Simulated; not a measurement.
# By hand: energy of one form of TaAl over another

This concerns the energy of one form of TaAl over another. The value is E(A) − E(B), in meV per atom.

A: TaAl (P4/mmm), 2 atoms in the cell; this is a structure built by hand that this text hasn't matched to a measured one.
```xyz
2
Lattice="2.8353 0.0000 0.0000 0.0000 2.8353 0.0000 0.0000 0.0000 4.1833" Properties=species:S:1:pos:R:3 pbc="T T T"
Ta     0.0000     0.0000     0.0000
Al     1.4177     1.4177     2.0916
```

B: TaAl (CsCl type, Pm-3m), 2 atoms in the cell; this is a structure built by hand that this text hasn't matched to a measured one.
```
AlTa
1.0
    3.22560     0.00000     0.00000
    0.00000     3.22560     0.00000
    0.00000     0.00000     3.22560
Ta Al
1 1
Cartesian
  0.00000   0.00000   0.00000
  1.61280   1.61280   1.61280
```

Setting: static, neutral cells (PAW) whose structures rest at the PBE level. The program runs with its default PAW set. A dispersion term (D3(BJ), or D4 for r2SCAN) was computed beside these levels and is taken off wherever the name lacks it. The runs are scalar-relativistic, without spin-orbit coupling. No phonons were computed, so the higher form may be unstable once its symmetry is let go.

Total energies of the cells in eV, at zero smearing width. They compare only within one column; the weights balance every element.

```json
[
 {"cell": "A: TaAl (P4/mmm)", "atoms": "2", "weight": "+1", "PBE": "-10470.20559"},
 {"cell": "B: TaAl (CsCl type)", "atoms": "2", "weight": "−1", "PBE": "-10469.57771"}
]
```

PBE: (-10470.20559) − (-10469.57771) = -0.628 eV; dividing by 2 atoms gives -314 meV/atom.

What follows from the PBE value: Against the thermal energy at 300 K, k_BT = 25.9 meV, the difference of 313.9 meV per atom is 12 k_BT. To turn the order at 1000 K, where k_BT = 86.2 meV, the higher one would need 3.6 k_B per atom more entropy.
